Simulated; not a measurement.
The parent structure is BP in the zinc blende structure (space group F-43m, No. 216; a = 4.5202 Å). Axes: x, y, z lie along the cube axes.

Method: PBEsol, no spin-orbit coupling.

A first run, uniaxial strain ε_zz = −1.63 %, gives secant values C11 ≈ 350 GPa and C12 ≈ 88 GPa from its stress. A second run applies uniaxial stress, 2 GPa tension along z.

Question: What does linear elasticity predict for Young's modulus in the second run, and what does the run give?

Answer: Linear elasticity: (C11 − C12)(C11 + 2 C12)/(C11 + C12) = 310 GPa. The run gives 320 GPa; the two agree within the rounding of the elastic constants and of the results, so no nonlinear effect can be read from the difference.

Beyond what the load breaks, stability against distortions was not tested.
